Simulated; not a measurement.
## Antifluorite K2Se

The numbers are results of PBEsol (PAW), not measurements.

Settings: plane-wave cutoff 500 eV, 10×10×10 k mesh, Fermi–Dirac smearing 0.05 eV, scalar-relativistic PAW data made under PBE.

Cell (relaxed at this level):

Space group Fm-3m (No. 225); a = b = c = 7.610 Å, α = β = γ = 90.00°

```tsv
atom	site	symmetry	x	y	z
K	8c	-43m	0.2500	0.2500	0.2500
Se	4a	m-3m	0.0000	0.0000	0.0000
```
(The calculation used a cell of 3 atoms; values per cell refer to that cell.)

| Item | Result |
|---|---|
| band gap | 2.11 eV (on the SCF k mesh) |

Spin–orbit coupling is not included.

Static lattice: no zero-point or thermal effects.

The result took roughly 16 core-seconds.
